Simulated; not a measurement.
Start of a relaxation of Ni-slab on MoS2 (a run towards one local minimum of the spacing) (MoS2 trigonal-prismatic (1H); layers strained to one cell; started ferromagnetic):

```xyz
40
Lattice="6.3080 0.0000 0.0000 -3.1540 5.4629 0.0000 0.0000 0.0000 30.0480" Properties=species:S:1:pos:R:3 pbc="T T T"
S      1.5770     0.9105     9.0000
S      0.0000     3.6419     9.0000
S      4.7310     0.9105     9.0000
S      3.1540     3.6419     9.0000
Mo     0.0000     1.8209    10.5600
Mo    -1.5770     4.5524    10.5600
Mo     3.1540     1.8209    10.5600
Mo     1.5770     4.5524    10.5600
S      1.5770     0.9105    12.1200
S      0.0000     3.6419    12.1200
S      4.7310     0.9105    12.1200
S      3.1540     3.6419    12.1200
Ni     1.3517     0.2601    15.0200
Ni     0.9011     2.6014    15.0200
Ni     0.4506     4.9426    15.0200
Ni     3.1540     1.8209    15.0200
Ni     2.7034     4.1622    15.0200
Ni     5.4068     1.0405    15.0200
Ni    -1.3517     3.3818    15.0200
Ni     1.8023     1.5608    17.0292
Ni     1.3517     3.9020    17.0292
Ni     4.0551     0.7804    17.0292
Ni     3.6046     3.1216    17.0292
Ni     0.0000     0.0000    17.0292
Ni    -0.4506     2.3412    17.0292
Ni    -0.9011     4.6825    17.0292
Ni     2.7034     0.5203    19.0384
Ni     2.2528     2.8615    19.0384
Ni     1.8023     5.2027    19.0384
Ni     4.5057     2.0811    19.0384
Ni    -2.2528     4.4223    19.0384
Ni     0.4506     1.3007    19.0384
Ni     0.0000     3.6419    19.0384
Ni     1.3517     0.2601    21.0475
Ni     0.9011     2.6014    21.0475
Ni     0.4506     4.9426    21.0475
Ni     3.1540     1.8209    21.0475
Ni     2.7034     4.1622    21.0475
Ni     5.4068     1.0405    21.0475
Ni    -1.3517     3.3818    21.0475
```
Starting moments (μB, in the order of the record's atoms S S S S Mo Mo Mo Mo S S S S Ni Ni Ni Ni Ni Ni Ni Ni Ni Ni Ni Ni Ni Ni Ni Ni Ni Ni Ni Ni Ni Ni Ni Ni Ni Ni Ni Ni): 0.0 0.0 0.0 0.0 0.0 0.0 0.0 0.0 0.0 0.0 0.0 0.0 0.7 0.7 0.7 0.7 0.7 0.7 0.7 0.7 0.7 0.7 0.7 0.7 0.7 0.7 0.7 0.7 0.7 0.7 0.7 0.7 0.7 0.7 0.7 0.7 0.7 0.7 0.7 0.7.

These are PBE+D3(BJ) (plane waves to 420 eV, PAW) values and carry that method's errors. No spin–orbit coupling. Its k-point mesh 6×6×1, Fermi–Dirac width 0.05 eV. A dipole correction is on.

Held fixed: the whole cell; x and y of atoms 27, 28, 29, 30, 31, 32, 33, 34, 35, 36, 37, 38, 39, 40 are held; free forces relaxed under 0.02 eV/Å.

Question: What does it relax into, and how much energy is released?

Answer: The energy falls by 1.657 eV, and the end has space group P3, which the start had and the run cannot lower; the largest move of an atom within the cell is 0.622 Å (S10).

```xyz
40
Lattice="6.3080 0.0000 0.0000 -3.1540 5.4629 0.0000 0.0000 0.0000 30.0480" Properties=species:S:1:pos:R:3 pbc="T T T"
S      1.5801     0.9088     9.5039
S      0.0000     3.6419     9.5003
S      4.7309     0.9140     9.5039
S      3.1510     3.6400     9.5039
Mo     0.0014     1.8280    11.0616
Mo    -1.5716     4.5477    11.0616
Mo     3.1540     1.8210    11.0746
Mo     1.5702     4.5500    11.0616
S      1.5679     0.8935    12.6404
S      0.0000     3.6419    12.7418
S      4.7502     0.9110    12.6404
S      3.1439     3.6583    12.6404
Ni     1.3524     0.3020    14.7145
Ni     0.8900     2.6141    14.7351
Ni     0.4451     4.9266    14.7351
Ni     3.1540     1.8210    14.8224
Ni     2.7393     4.1406    14.7145
Ni     5.3702     1.0202    14.7145
Ni    -1.3351     3.3850    14.7351
Ni     1.7960     1.5708    16.8068
Ni     1.3593     3.9012    16.7861
Ni     4.0496     0.7700    16.8068
Ni     3.6163     3.1221    16.8068
Ni     0.0000     0.0000    16.7582
Ni    -0.4551     2.3351    16.7861
Ni    -0.9042     4.6894    16.7861
Ni     2.7034     0.5203    18.8450
Ni     2.2528     2.8615    18.8450
Ni     1.8023     5.2027    18.8311
Ni     4.5057     2.0811    18.8450
Ni    -2.2528     4.4223    18.8311
Ni     0.4506     1.3007    18.8311
Ni     0.0000     3.6419    18.8292
Ni     1.3517     0.2601    20.8793
Ni     0.9011     2.6014    20.8797
Ni     0.4506     4.9426    20.8797
Ni     3.1540     1.8210    20.8886
Ni     2.7034     4.1622    20.8793
Ni     5.4068     1.0405    20.8793
Ni    -1.3517     3.3818    20.8797
```
Starting moments (μB, in the order of the record's atoms S S S S Mo Mo Mo Mo S S S S Ni Ni Ni Ni Ni Ni Ni Ni Ni Ni Ni Ni Ni Ni Ni Ni Ni Ni Ni Ni Ni Ni Ni Ni Ni Ni Ni Ni): 0.0 0.0 0.0 0.0 0.0 0.0 0.0 0.0 0.0 0.0 0.0 0.0 0.7 0.7 0.7 0.7 0.7 0.7 0.7 0.7 0.7 0.7 0.7 0.7 0.7 0.7 0.7 0.7 0.7 0.7 0.7 0.7 0.7 0.7 0.7 0.7 0.7 0.7 0.7 0.7.
